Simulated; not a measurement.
# SiO2 (model structure, started from the alpha quartz type, P3₁21, No. 152, 9 atoms in the cell): properties by level of theory

```json
[
 {"level (code)": "PBE", "equilibrium lattice constant a (Å)": "?", "c axis length (Å)": "?"},
 {"level (code)": "PBEsol", "equilibrium lattice constant a (Å)": "4.951", "c axis length (Å)": "5.440"},
 {"level (code)": "PBE-D3(BJ)", "equilibrium lattice constant a (Å)": "4.918", "c axis length (Å)": "?"}
]
```

Task: What belongs in the gaps?

Result: 
- PBE, equilibrium lattice constant a (Å): 5.023
- PBE, c axis length (Å): 5.511
- PBE-D3(BJ), c axis length (Å): 5.423

The program's density-functional and Hartree–Fock values are scalar-relativistic unless marked +SOC, with PAW data made under PBE.

The computed numbers hold no vibrational or temperature effects.

A model structure was made by putting elements into a prototype or built by hand; it is no filed structure, need not be a known phase, and can be a saddle point held by its symmetry.
